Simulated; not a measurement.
AlO3 (C2), r2SCAN, rigid bands. Condition of this run: functional r2SCAN on the same cell. Band gap 2.94 eV, N_c = 1.51e20 cm⁻³ and N_v = 2.37e20 cm⁻³ at 300 K, conductivity masses along y (a = (7.44, -1.85, 0.01) Å; b = (7.44, 1.85, 0.01) Å; c = (-0.56, 0.00, 2.88) Å) of 7.99 mₑ (electrons) and 1.57 mₑ (holes). Take k_BT = 0.02585 eV.

Find the intrinsic carrier density and the intrinsic Fermi level.

n_i = √(N_c N_v) exp(−E_g/2k_BT) = 1.89e20 × exp(−56.86) = 3.8e-5 cm⁻³. The level lies (k_BT/2) ln(N_v/N_c) = 6 meV from mid-gap (positive towards the conduction band). Each 0.1 eV added to the gap lowers n_i by a factor of 6.9.

A film of it is 8 nm thick, with its normal along the direction named. Estimate the confinement energies in an infinite well.

ħ²π²/(2m t²) = 0.376 eV·nm²/(m/mₑ × t²) gives 0.735 meV for electrons and 3.74 meV for holes, so the gap would widen to about 2.94 eV. Finite barriers and nonparabolic bands lower this, and with several valleys or bands the heaviest mass along the normal sets the lowest level, not this average.

What thermal injection velocity √(2k_BT/πm) limits a ballistic channel along the direction named?

1.90e6 cm/s for electrons and 4.29e6 cm/s for holes, a ratio of √(m_h/m_e) = 0.443, for dilute carriers.

Rigid bands with the computed gap; masses take one relaxation time for all states. Spin-orbit coupling is left out; where it splits the top of the valence band, N_v and the p-type Seebeck coefficient come out somewhat high without it. Geometry: cell and atoms relaxed with PBEsol.

Computed structure with no diffraction record at hand here (it may be known, metastable or hypothetical): AlO3 (C2).
